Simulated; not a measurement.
A periodic model of molten germanium telluride (Ge₁₆Te₃₂): The frame is taken from the liquid, at a set temperature of 1150 K (mean kinetic temperature of the stretch 1080 K), run with the CHGNet potential and a short-range wall. The volume is set by the preparation, not predicted. It is a model cell: composition and starting density were chosen by hand, and all elements were melted together. Levels lie close to the Fermi energy in this frame, and no moments were tried. The stretch lasted under a few ps.

```yaml
crystal:
  lattice:
    - [11.64267, 0.00000, 0.00000]
    - [0.00000, 11.64267, 0.00000]
    - [0.00000, 0.00000, 11.64267]
  atoms:
    - { symbol: Ge, position: [0.77005, 0.16862, 0.06001] }
    - { symbol: Ge, position: [0.46265, 0.65285, 0.75191] }
    - { symbol: Ge, position: [0.04565, 0.87358, 0.27925] }
    - { symbol: Ge, position: [0.71725, 0.52389, 0.23542] }
    - { symbol: Ge, position: [0.20863, 0.40304, 0.86121] }
    - { symbol: Ge, position: [0.08374, 0.41848, 0.33897] }
    - { symbol: Ge, position: [0.67332, 0.31658, 0.38105] }
    - { symbol: Ge, position: [0.31780, 0.56593, 0.17783] }
    - { symbol: Ge, position: [0.70243, 0.77168, 0.38826] }
    - { symbol: Ge, position: [0.76928, 0.47058, 0.68450] }
    - { symbol: Ge, position: [0.04306, 0.73957, 0.80339] }
    - { symbol: Ge, position: [0.59434, 0.96843, 0.67860] }
    - { symbol: Ge, position: [0.98297, 0.04412, 0.44178] }
    - { symbol: Ge, position: [0.12591, 0.04533, 0.92861] }
    - { symbol: Ge, position: [0.42368, 0.82857, 0.95968] }
    - { symbol: Ge, position: [0.71739, 0.15920, 0.73260] }
    - { symbol: Te, position: [0.26528, 0.91987, 0.17059] }
    - { symbol: Te, position: [0.48800, 0.71084, 0.28756] }
    - { symbol: Te, position: [0.99084, 0.80188, 0.55639] }
    - { symbol: Te, position: [0.64724, 0.35965, 0.85871] }
    - { symbol: Te, position: [0.62650, 0.67037, 0.95755] }
    - { symbol: Te, position: [0.83000, 0.71289, 0.15802] }
    - { symbol: Te, position: [0.73687, 0.98676, 0.41002] }
    - { symbol: Te, position: [0.04036, 0.53218, 0.56645] }
    - { symbol: Te, position: [0.09519, 0.53392, 0.12167] }
    - { symbol: Te, position: [0.62581, 0.00343, 0.13419] }
    - { symbol: Te, position: [0.44541, 0.02070, 0.85535] }
    - { symbol: Te, position: [0.32807, 0.24540, 0.76850] }
    - { symbol: Te, position: [0.66157, 0.52005, 0.48032] }
    - { symbol: Te, position: [0.90557, 0.23277, 0.29525] }
    - { symbol: Te, position: [0.89362, 0.21988, 0.60911] }
    - { symbol: Te, position: [0.84333, 0.43816, 0.05284] }
    - { symbol: Te, position: [0.25573, 0.54488, 0.65613] }
    - { symbol: Te, position: [0.33423, 0.37965, 0.32212] }
    - { symbol: Te, position: [0.12676, 0.65794, 0.33017] }
    - { symbol: Te, position: [0.96883, 0.05656, 0.10279] }
    - { symbol: Te, position: [0.78830, 0.94390, 0.84349] }
    - { symbol: Te, position: [0.44733, 0.81418, 0.57900] }
    - { symbol: Te, position: [0.12767, 0.92898, 0.70265] }
    - { symbol: Te, position: [0.53855, 0.09473, 0.47837] }
    - { symbol: Te, position: [0.06465, 0.24536, 0.81315] }
    - { symbol: Te, position: [0.18133, 0.75632, 0.96841] }
    - { symbol: Te, position: [0.33023, 0.20071, 0.17381] }
    - { symbol: Te, position: [0.90028, 0.55601, 0.83802] }
    - { symbol: Te, position: [0.43042, 0.50504, 0.00098] }
    - { symbol: Te, position: [0.58770, 0.23749, 0.17775] }
    - { symbol: Te, position: [0.76124, 0.79985, 0.63558] }
    - { symbol: Te, position: [0.23726, 0.03120, 0.42461] }
```

The numbers are results of PBE-D3(BJ), scalar-relativistic without spin-orbit coupling, PAW (unnamed code default set, large-core Te) (plane waves to 420 eV), not measurements. Sampling: one k-point at (1/4, 1/4, 1/4); Fermi-Dirac width 0.1 eV; no spin polarisation. One k-point is coarse where levels lie close to the Fermi energy, as here: forces can move by some tenths of an eV/Å on a denser mesh.

Task: What static pressure (without the ions' kinetic part) does the frame have on this sampling and cutoff?

Result: 0.64 GPa

Task: Give the forces on the atoms.

Result: 
```
atom     Fx     Fy     Fz
----  -----  -----  -----
Ge1    0.72   0.18  -1.03
Ge2    0.03   0.32   0.06
Ge3   -0.15   0.35  -0.38
Ge4   -0.48   0.52  -0.69
Ge5    0.63   2.06   0.98
Ge6    0.06  -0.59   0.03
Ge7    0.53  -1.15   0.98
Ge8    0.61   0.61   0.87
Ge9   -0.13  -1.16  -0.61
Ge10  -0.33  -1.08  -0.40
Ge11  -0.32   0.14  -0.25
Ge12  -0.71   0.23   0.21
Ge13   0.29   0.04   0.16
Ge14   0.40  -0.11   0.20
Ge15   0.00  -0.98   0.49
Ge16  -0.33  -0.17   0.62
Te17   0.13   0.20   0.19
Te18  -0.02  -0.13   0.09
Te19  -0.26   0.29  -1.07
Te20  -0.27  -0.39  -0.36
Te21  -0.61   0.18  -0.19
Te22  -0.04   0.89   0.97
Te23   0.65   1.36  -0.88
Te24  -0.89  -0.65  -0.05
Te25  -0.76  -0.42  -0.90
Te26  -0.11  -0.82   0.04
Te27  -0.08   0.82  -0.02
Te28   0.69  -0.54  -0.62
Te29  -0.44   0.60   0.31
Te30  -0.29   0.27   0.11
Te31   0.17   0.62  -0.57
Te32   0.29  -0.98   0.05
Te33   0.45  -0.01   0.51
Te34  -0.13   0.50   0.64
Te35   0.42   0.39   0.58
Te36   0.49  -0.49  -0.33
Te37   0.71  -0.20   0.83
Te38   0.06  -0.52   0.13
Te39   0.64   0.86   0.15
Te40  -0.70   0.69  -0.33
Te41  -0.89  -0.85  -0.33
Te42   0.80   0.07   0.98
Te43  -0.40  -0.46  -0.55
Te44   0.61   0.26   0.67
Te45   0.81  -0.47  -1.01
Te46  -1.15   0.38  -0.37
Te47  -0.12  -0.43   0.22
Te48  -0.56  -0.23  -0.11
```
(forces in eV/Å)
